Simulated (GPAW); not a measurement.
## Predicting one run from its neighbours: the energy against the cutoff, MoSi₂ (I4mm, 3 atoms in the cell)

```
MoSi2
1.0
   -1.59698     1.59698     3.90537
    1.59698    -1.59698     3.90537
    1.59698     1.59698    -3.90537
Si Mo
2 1
Cartesian
  0.00000   0.00000   5.24415
  0.00000   0.00000   2.61660
  0.00000   0.00000   0.00000
```

Computed with PBE, GPAW PAW datasets PBE (gpaw-data 1.0.1) (plane waves; GPAW).

Base settings: mode = pw; ecut = 550 eV; xc = PBE; kpts = 5 5 5; mesh shift (steps) = 0 0 0; occupations.name = methfessel-paxton; occupations.width = 0.1 eV; occupations.order = 0; nbands = -11; convergence.forces = 0.001 eV/Å.

The last step of the ladder, which sets the zero, is ecut = 1320 eV.

The starting cell has typed, rounded lattice constants, without a prior relaxation at this level. Its lattice was rescaled by up to half a per cent. One atom was moved a little off its site on purpose. Spin polarisation is off. Without a gap this mesh is coarse (it stands for a supercell whose shortest vector is 16 Å).

An empirical form for the window shown: the miss falls exponentially with the largest wave vector, which goes as √cutoff: ln(ΔF) = a + b·√cutoff.

```
ecut    √cutoff (√eV)  F less the last step's (meV/atom)  ln of it
------  -------------  ---------------------------------  --------
275 eV         16.583                             117.60     4.767
300 eV         17.321                              76.19     4.333
330 eV         18.166                              42.49     3.749
385 eV         19.621                                  ?         ?
440 eV         20.976                               4.51     1.506
```

### Question
Fit the line to the 4 rows given and predict the withheld one.

### Answer
Means: x̄ = 18.261, ȳ = 3.5888. Σ(x − x̄)(y − ȳ) = -8.347 and Σ(x − x̄)² = 11.08, so b = -0.7533 and a = ȳ − b·x̄ = 17.345; ΔF halves for each 0.92 in √cutoff. The largest residual of the fitted rows is 0.088. At x = 19.621 the line gives 2.565, that is 13.0 meV/atom. The run gave 13.47 meV/atom, a miss of 0.47 meV/atom (3 %). The table is a window of a longer ladder. The rows were chosen because the form fits them, the withheld one included, so this shows the method and is no test of the form.

Left out of this page: 10 runs of the series outside the window shown, repeating another row's setting, or not comparable.
